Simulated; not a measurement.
# Thickness series in TlBr

The parent structure is TlBr in the CsCl type structure (space group Pm-3m, No. 221; a = 4.053 Å). Axes: x, y, z lie along the cube axes.

Free-standing slabs (2 atom(s) a layer) normal to [110] with 15 Å of vacuum; in-plane cell held at bulk. The single layer is exactly flat, as cut; buckling it was not tried.

Levels (PAW, earlier PAW set): PBE (420 eV, scalar-relativistic without spin-orbit coupling); PBEsol (420 eV, no spin-orbit coupling).

The base cell above is that of PBE; each level relaxes its own structures. The slabs' Γ-centred k-meshes are 8 × 6 × 1 for PBE and 9 × 6 × 1 for PBEsol.

```tsv
case	band gap, PBE	band gap, PBEsol
1 layer	1.55 eV	1.38 eV
2 layers	2.75 eV	[?]
3 layers	2.03 eV	1.71 eV
4 layers	2.33 eV	2.02 eV
5 layers	2.11 eV	1.75 eV
6 layers	2.19 eV	[?]
7 layers	2.09 eV	[?]
```

Complete the table.


- 2 layers, band gap, PBEsol: 2.50 eV
- 6 layers, band gap, PBEsol: 1.85 eV
- 7 layers, band gap, PBEsol: 1.71 eV

PBE lies above PBEsol in every row, by roughly 0.2 eV to 0.4 eV. The k-meshes may hide part of the difference: the odd one (9) skips the zone boundary along the short in-plane axis, where band edges can lie, and so can give too wide a gap in PBEsol. Near ties aside, they put the cases in the same order.

With Tl present, leaving out spin-orbit coupling can change the band edges. No phonon test of stability was made.
